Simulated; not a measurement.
Consider the following.

End structure of a constructed model of the (100) surface of 3C silicon carbide, Si-terminated, top plane replaced by N dimers, 2x1 (bottom of the slab: dihydride, held):

```xyz
20
Lattice="0.0000 6.1943 0.0000 -3.0971 0.0000 0.0000 0.0000 0.0000 24.5000" Properties=species:S:1:pos:R:3 pbc="T T T"
C      0.0000     1.5486     8.9207
C      0.0000     4.6457     8.9207
Si    -1.5486     1.5486    10.0157
Si    -1.5486     4.6457    10.0157
C     -1.5486    -0.0267    11.1078
C     -1.5486     3.1238    11.1078
Si     0.0000    -0.0438    12.2044
Si     0.0000     3.1409    12.2044
C      0.0000     1.5486    13.1689
C      0.0000     4.6457    13.4227
Si    -1.5486     1.5486    14.1775
Si    -1.5486     4.6457    14.5772
C     -1.5486     0.2072    15.4380
C     -1.5486     2.8900    15.4380
N      0.0000     0.8214    16.2003
N      0.0000     2.2758    16.2003
H      0.0000     2.4167     8.1973
H      0.0000     0.6805     8.1973
H      0.0000     5.5138     8.1973
H      0.0000     3.7776     8.1973
```

Set-up: 20 atoms, 8.1 Å thick at the start with caps and adatoms (thin: gaps and levels are the slab's own); mesh 5x9x1; 0.025 eV smearing; dipole correction on; 8 atoms held, the rest relaxed; start symmetry kept, larger cells not searched; no spin (no spin-polarised run to compare, though such a face may carry moments), no spin-orbit, no U. The slab shows no gap on its mesh. It is one candidate, not shown to be the stable structure of the face.

**Question.** What is the computed work function of the top face (PBE)?

**Answer.** 5.66 eV
